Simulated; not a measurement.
Cell and atoms of liquid or glassy (it is in mid-quench) silicon carbide (Si60C36): The frame is taken from the quench, at a set temperature of 2537 K (mean kinetic temperature of the ramp that ends there 2985 K), run with the CHGNet potential and a short-range wall. The volume is set by the preparation, not predicted. It is a model cell: composition and starting density were chosen by hand, and all elements were melted together. Levels lie close to the Fermi energy in this frame, and no moments were tried. The stretch lasted under a few ps.

```
C3Si5
1.0
   10.80101     0.00000     0.00000
    0.00000    10.80101     0.00000
    0.00000     0.00000    10.80101
Si C
60 36
Direct
  0.28070   0.70081   0.20832
  0.57138   0.32384   0.32146
  0.96362   0.38921   0.24535
  0.59678   0.70638   0.72678
  0.27225   0.15312   0.61821
  0.31977   0.16511   0.03691
  0.31249   0.37839   0.36355
  0.94625   0.65432   0.06927
  0.08754   0.95528   0.04686
  0.46009   0.11163   0.56864
  0.17371   0.70002   0.49763
  0.77523   0.20543   0.92293
  0.66936   0.55866   0.95385
  0.04772   0.78768   0.67404
  0.54764   0.81007   0.12679
  0.58254   0.96760   0.63625
  0.66554   0.37946   0.81297
  0.97954   0.17216   0.25148
  0.90950   0.36029   0.83788
  0.44043   0.94240   0.88398
  0.12145   0.22471   0.00895
  0.99741   0.84106   0.92569
  0.90943   0.00659   0.75334
  0.46963   0.78473   0.43106
  0.12910   0.98415   0.22624
  0.27104   0.53945   0.75208
  0.63461   0.56367   0.17859
  0.07395   0.73319   0.19714
  0.39079   0.70179   0.98633
  0.21101   0.21059   0.24504
  0.91788   0.57713   0.46564
  0.36836   0.23443   0.83393
  0.10978   0.19817   0.75211
  0.77867   0.81852   0.57866
  0.84054   0.85900   0.32008
  0.35092   0.57140   0.49714
  0.78892   0.40643   0.65435
  0.68703   0.37509   0.10397
  0.58268   0.01554   0.10284
  0.20208   0.94597   0.48458
  0.15262   0.51010   0.59882
  0.79095   0.92461   0.10683
  0.33813   0.97048   0.17432
  0.43397   0.15335   0.36008
  0.20346   0.91906   0.89718
  0.76467   0.25482   0.34955
  0.08059   0.52520   0.29836
  0.44776   0.36840   0.00433
  0.66972   0.83153   0.87795
  0.49229   0.46725   0.69994
  0.90051   0.55306   0.90500
  0.94207   0.29575   0.55024
  0.64529   0.02432   0.33729
  0.16034   0.68206   0.90402
  0.13391   0.30254   0.46399
  0.05219   0.09733   0.46846
  0.41548   0.48624   0.21145
  0.79709   0.11671   0.57497
  0.16032   0.50877   0.02259
  0.63951   0.62641   0.51131
  0.81625   0.11877   0.40457
  0.74977   0.70400   0.40002
  0.56343   0.81926   0.56569
  0.80561   0.94473   0.95735
  0.00417   0.69558   0.83567
  0.50287   0.05438   0.25432
  0.39289   0.02063   0.01082
  0.16512   0.54793   0.43839
  0.97808   0.75336   0.40846
  0.24142   0.36057   0.84941
  0.36005   0.68652   0.36679
  0.84337   0.27131   0.19466
  0.44760   0.24663   0.69187
  0.38243   0.80736   0.10943
  0.29293   0.55764   0.12545
  0.51873   0.45531   0.90123
  0.32651   0.00285   0.58103
  0.50863   0.34111   0.15193
  0.13193   0.03369   0.80410
  0.60115   0.71463   0.99256
  0.89981   0.01985   0.40731
  0.84285   0.05893   0.92435
  0.75762   0.57218   0.61570
  0.75629   0.97331   0.65734
  0.99522   0.48725   0.05186
  0.11654   0.32396   0.87924
  0.84913   0.50192   0.33879
  0.96349   0.79256   0.54219
  0.78999   0.25345   0.08187
  0.96500   0.12601   0.64878
  0.05247   0.92295   0.76050
  0.56881   0.20915   0.68524
  0.31450   0.84221   0.84497
  0.68998   0.25753   0.65564
  0.78078   0.60070   0.31858
  0.75530   0.68858   0.67913
```

Method: PBE, scalar-relativistic without spin-orbit coupling (plane waves to 420 eV, PAW). Sampling: one k-point at (1/4, 1/4, 1/4); Fermi-Dirac width 0.1 eV; no spin polarisation. One k-point is coarse where levels lie close to the Fermi energy, as here: forces can move by some tenths of an eV/Å on a denser mesh.

**Question.** What static pressure (without the ions' kinetic part) does the frame have on this sampling and cutoff?

**Answer.** 11.36 GPa

**Question.** Which atoms bear the largest forces, and how large is the r.m.s. force component?

**Answer.** C93 (9.56 eV/Å along [0.71, -0.63, -0.33]), Si42 (7.29 eV/Å along [-0.11, -0.11, 0.99]), C64 (6.39 eV/Å along [-0.06, -0.57, -0.82]), C76 (5.98 eV/Å along [0.55, 0.45, -0.71]), Si25 (5.53 eV/Å along [0.18, 0.08, 0.98]), Si22 (5.45 eV/Å along [-0.79, -0.46, -0.39]), C88 (5.41 eV/Å along [-0.58, 0.04, -0.81]), Si48 (5.09 eV/Å along [-0.66, -0.73, 0.20]). The r.m.s. component is 1.91 eV/Å.
